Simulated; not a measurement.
C (I4_1/amd), PBE, rigid bands: Condition of this run: uniaxial stress along [001] of 33 GPa (compression positive) (the target of the relaxation). band gap 3.28 eV, N_c = 1.86e19 cm⁻³ and N_v = 5.75e18 cm⁻³ at 300 K, conductivity masses along y (a = (0.00, 1.78, 1.72) Å; b = (1.78, 0.00, 1.72) Å; c = (1.78, 1.78, 0.00) Å) of 0.294 mₑ (electrons) and 0.295 mₑ (holes). Take k_BT = 0.02585 eV.

### Question
Find the intrinsic carrier density and the intrinsic Fermi level.

### Answer
n_i = √(N_c N_v) exp(−E_g/2k_BT) = 1.03e19 × exp(−63.44) = 2.9e-9 cm⁻³. The level lies (k_BT/2) ln(N_v/N_c) = -15 meV from mid-gap (positive towards the conduction band). Each 0.1 eV added to the gap lowers n_i by a factor of 6.9.

### Question
What thermal injection velocity √(2k_BT/πm) limits a ballistic channel along the direction named?

### Answer
9.92e6 cm/s for electrons and 9.91e6 cm/s for holes, a ratio of √(m_h/m_e) = 1.00, for dilute carriers.

### Question
A film of it is 5 nm thick, with its normal along the direction named. Estimate the confinement energies in an infinite well.

### Answer
ħ²π²/(2m t²) = 0.376 eV·nm²/(m/mₑ × t²) gives 51.2 meV for electrons and 51.0 meV for holes, so the gap would widen to about 3.38 eV. Finite barriers and nonparabolic bands lower this, and with several valleys or bands the heaviest mass along the normal sets the lowest level, not this average.

Rigid, parabolic bands with the computed gap; masses take one relaxation time for all states. Spin-orbit coupling is left out. Geometry: cell and atoms relaxed with PBEsol.
